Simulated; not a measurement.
```xyz
20
Lattice="4.4265 0.0000 0.0000 -2.2133 3.8335 0.0000 0.0000 0.0000 36.1554" Properties=species:S:1:pos:R:3 pbc="T T T"
Hg     0.0000     0.0000     0.0000
Se     0.0000     0.0000     2.7182
Hg     0.0000     2.5557     3.6210
Se     0.0000     2.5557     6.3312
Hg     0.0000     5.1113     7.2340
Se     0.0000     5.1113     9.9454
Hg     0.0000     0.0000    10.8481
Se     0.0000     0.0000    13.5594
Hg     0.0000     2.5557    14.4621
Se     0.0000     2.5557    17.1734
Hg     0.0000     5.1113    18.0760
Se     0.0000     5.1113    20.7874
Hg     0.0000     0.0000    21.6900
Se     0.0000     0.0000    24.4014
Hg     0.0000     2.5557    25.3039
Se     0.0000     2.5557    28.0150
Hg     0.0000     5.1113    28.9197
Se     0.0000     5.1113    31.6379
Hg     0.0000     2.5557    32.5406
Se     0.0000     2.5557    35.2505
```

Level of theory: PBE (plane waves to 420 eV, PAW). Scalar-relativistic, without spin–orbit coupling; with elements this heavy it can move edges by tenths of an eV. Its k-point mesh 12×12×2, Fermi–Dirac width 0.01 eV.

Question: This stack holds a planar fault. Which, and at what energy?

Answer: 1 × extrinsic fault in 3C of HgSe, layers hccccccchc; about 23 mJ/m² each.
